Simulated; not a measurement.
The reference is AlP in the zinc blende structure (space group F-43m, No. 216; a = 5.5078 Å). Axes: x, y, z lie along the cube axes.

Modification: the cell is compressed by 1.24 % along x with no lateral relaxation, atoms relaxed at fixed cell.

Levels (PAW): PBE (420 eV, spin-orbit coupling left out); r2SCAN (500 eV, no spin-orbit coupling).

The geometry is relaxed with PBE.

| Item | Result |
|---|---|
| PBE smallest direct gap | 3.15 eV |
| PBE width of the top valence band | 2.80 eV |
| PBE gap character | indirect, Γ → M |
| PBE band gap | 1.53 eV |

Task: What does r2SCAN give at this geometry for the smallest direct gap, width of the top valence band, gap character and band gap?

Result: The smallest direct gap goes up by 0.68 eV to 3.83 eV; the width of the top valence band grows by 0.08 eV, from 2.80 eV to 2.88 eV; the gap character remains indirect, Γ → M; the band gap goes up by 0.32 eV to 1.85 eV.

Single points use the geometry relaxed with PBE. The cells carry an imposed strain or load. No phonon test of stability was made. Labels are those of the standard path for the cell's own space group.
